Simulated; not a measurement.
Structure of liquid or glassy (it is in mid-quench) Si$_{28}$C$_{16}$N$_{24}$H$_{8}$ (periodic cell): The frame is taken from the quench, at a set temperature of 2392 K (mean kinetic temperature of the ramp that ends there 2836 K), run with the CHGNet potential and a short-range wall. N atoms were pushed apart under 1.9 Å during the dynamics, to hinder bonds among them. The volume is set by the preparation, not predicted. It is a model cell: composition and starting density were chosen by hand, and all elements were melted together. Levels lie close to the Fermi energy in this frame, and no moments were tried. The stretch lasted under a few ps.

```xyz
76
Lattice="9.8293 0.0000 0.0000 0.0000 9.8293 0.0000 0.0000 0.0000 9.8293" Properties=species:S:1:pos:R:3 pbc="T T T"
Si     8.8296     1.1444     0.7160
Si     7.8183     3.2249     8.3436
Si     3.5260     5.5271     2.7050
Si     5.6891     1.3623     4.5104
Si     6.5999     8.6659     5.5360
Si     7.8941     9.0080     2.6796
Si     6.6832     3.9678     6.5890
Si     7.6802     5.8246     4.0163
Si     7.8294     4.8887     9.8240
Si     5.9007     1.1374     6.7141
Si     0.0124     6.6330     4.7252
Si     3.5647     2.2642     3.9592
Si     9.7018     9.3254     5.0624
Si     6.8868     6.5340     6.2349
Si     5.3362     5.3119     9.8265
Si     5.8706     4.0574     3.5081
Si     1.1228     6.1781     2.7775
Si     9.3977     0.8999     7.7412
Si     1.4283     3.5366     4.0618
Si     3.5416     8.4143     1.6045
Si     3.8384     3.1114     6.7995
Si     0.9261     2.5944     6.4849
Si     8.5730     2.2806     5.2424
Si     1.0455     0.3194     1.1667
Si     3.9195     8.3616     8.5094
Si     0.8995     4.3026     0.5379
Si     8.2850     8.8930     8.1685
Si     2.2137     8.0888     7.3495
C      6.2309     4.2633     1.8348
C      4.0537     0.2764     7.0903
C      6.6242     6.0496     8.5391
C      1.9076     6.5261     9.3216
C      3.4178     9.1579     6.4353
C      3.5016     6.7324     4.6615
C      3.2118     1.3293     7.3739
C      3.6568     0.8717     9.7667
C      6.9155     9.7489     1.2148
C      2.8321     9.6451     3.3392
C      3.2140     1.7431     8.7750
C      1.1574     2.8904     1.9662
C      9.5827     5.5818     0.3026
C      0.4747     6.5891     9.2332
C      4.0747     9.6826     2.7358
C      5.5057     0.1722     3.1502
N      7.2617     2.2218     4.2625
N      2.3841     7.7931     9.1201
N      6.4470     0.1651     0.0611
N      0.7413     5.3296     4.2879
N      3.9071     3.8972     3.0589
N      6.4249     4.7052     4.7775
N      5.5023     3.8787     0.8743
N      7.9612     7.0522     2.6917
N      4.5244     6.5684     4.1611
N      7.0497     9.5380     6.7596
N      7.9245     8.8690     4.4559
N      2.2377     5.2734     0.0147
N      2.4187     3.9392     6.2349
N      2.0668     8.9008     2.3218
N      0.5178     2.4032     4.5718
N      0.9217     8.0534     4.8659
N      8.4698     6.6557     5.6954
N      5.7390     2.7126     7.2961
N      9.3431     0.0419     2.0152
N      8.5612     3.8602     6.7329
N      6.0743     5.4662     7.2783
N      9.7826     8.9995     6.8171
N      3.7688     9.5568     0.2593
N      1.6296     2.3128     0.9648
H      5.6293     8.6552     4.0669
H      0.2315     7.2616     8.3155
H      3.2934     2.7050     9.3963
H      2.9121     0.0128     4.3848
H      1.2131     1.2246     6.5549
H      2.4102     6.8922     5.0029
H      8.4458     6.9855     1.8363
H      2.6461     4.6830     9.0570
```

Level of theory: PBE, scalar-relativistic without spin-orbit coupling (plane waves to 420 eV, PAW). Sampling: the zone centre alone; Fermi-Dirac width 0.1 eV; no spin polarisation. One k-point is coarse where levels lie close to the Fermi energy, as here: forces can move by some tenths of an eV/Å on a denser mesh.

Q: What static pressure (without the ions' kinetic part) does the frame have on this sampling and cutoff?

A: 6.51 GPa

Q: What forces act on the atoms?

A: 
```tsv
atom	Fx	Fy	Fz
Si1	-1.96	0.92	-1.03
Si2	3.00	-3.13	0.74
Si3	-0.08	0.28	-1.48
Si4	1.81	1.31	-1.62
Si5	-1.43	-2.63	-5.17
Si6	-0.10	-1.14	1.41
Si7	0.14	1.71	-2.78
Si8	1.60	0.60	-1.48
Si9	0.98	2.43	0.34
Si10	-0.43	-4.85	0.74
Si11	-2.03	4.35	3.25
Si12	-0.24	2.84	-0.58
Si13	-3.00	0.36	1.49
Si14	-0.40	1.94	0.84
Si15	-1.49	2.79	-1.38
Si16	-4.77	-5.50	-4.05
Si17	1.50	0.21	-2.18
Si18	0.52	2.07	-1.23
Si19	3.56	4.80	-2.60
Si20	1.32	-2.08	-1.48
Si21	-1.52	-0.35	-1.01
Si22	1.10	2.90	-0.38
Si23	3.02	-0.42	1.16
Si24	1.93	-2.34	1.35
Si25	6.88	-0.62	1.38
Si26	-0.16	-1.48	1.78
Si27	-1.68	-1.39	-1.66
Si28	-5.05	-1.06	-5.95
C29	2.98	0.58	-2.19
C30	3.22	2.55	0.86
C31	0.08	-1.49	1.77
C32	-5.38	-0.36	0.70
C33	-2.46	-4.91	-0.78
C34	-4.84	0.92	2.66
C35	0.65	5.12	3.04
C36	-1.51	2.35	-1.00
C37	-1.95	0.71	-4.45
C38	0.72	-0.19	-2.65
C39	1.05	0.54	1.14
C40	-0.40	4.42	1.30
C41	-1.82	2.60	-3.06
C42	-0.38	-1.28	0.38
C43	6.33	1.25	1.94
C44	-3.38	-2.46	-0.06
N45	-1.77	0.08	-0.43
N46	0.77	-0.36	0.98
N47	2.15	-1.38	4.72
N48	3.13	-6.02	-2.13
N49	2.29	-0.68	2.12
N50	2.84	4.08	6.79
N51	-1.44	-2.69	-0.96
N52	-1.43	2.61	1.81
N53	3.21	-0.42	-1.81
N54	0.05	4.52	6.66
N55	2.43	2.67	-1.54
N56	3.55	-0.96	-1.23
N57	-1.59	-2.16	0.08
N58	-2.90	1.98	0.91
N59	-6.85	-3.48	4.74
N60	0.84	-2.36	-1.87
N61	-1.23	-2.41	-0.87
N62	0.59	2.01	0.45
N63	-0.59	-0.27	0.53
N64	-2.98	-1.52	-0.13
N65	0.67	-0.46	0.21
N66	-0.73	2.16	3.01
N67	0.95	-1.55	-0.51
N68	0.36	-2.11	-0.29
H69	0.18	1.04	0.44
H70	-0.82	-0.84	1.84
H71	-0.93	-0.17	-2.02
H72	-1.66	-0.64	1.72
H73	1.96	-2.58	-0.25
H74	1.52	0.28	-0.10
H75	0.76	-1.93	-1.71
H76	0.73	0.74	0.79
```
(forces in eV/Å)
